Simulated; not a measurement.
Consider TiO₂ in the rutile structure (space group P4_2/mnm, No. 136).

```xyz
6
Lattice="4.5912 0.0000 0.0000 0.0000 4.5912 0.0000 0.0000 0.0000 2.9391" Properties=species:S:1:pos:R:3 pbc="T T T"
Ti     0.0000     0.0000     0.0000
Ti     2.2956     2.2956     1.4695
O      1.3977     1.3977     0.0000
O      3.6933     0.8979     1.4695
O      0.8979     3.6933     1.4695
O      3.1934     3.1934     0.0000
```

The values are results of PBEsol, PAW, 420 eV (without spin-orbit coupling), not measurements.

Before the change:

| Item | Result |
|---|---|
| Gap character | direct at Γ |
| Gap between the host's bands | 1.87 eV |

It is then changed as follows: hole doping at 2.0×10^22 cm⁻³ (1.24 per cell), with a uniform compensating background at fixed cell and a 300 K Fermi–Dirac width.

Q: Estimate the effect on the gap character, gap between the host's bands, Fermi level from band edge and largest internal atomic displacement.

A: The gap character is still direct at Γ; the gap between the host's bands rises by 0.35 eV to 2.22 eV; the Fermi level relative to the doped band's edge (positive inside the band; to 0.05 eV) amounts to +0.75 eV; the largest internal atomic displacement comes out as 0.021 Å.

Carriers are added with a uniform compensating background; total energy and stress of such cells depend on the potential's zero and are not compared; many-body gap narrowing is missing at this level. Stability against distortions was not tested. All final runs are without spin polarisation.
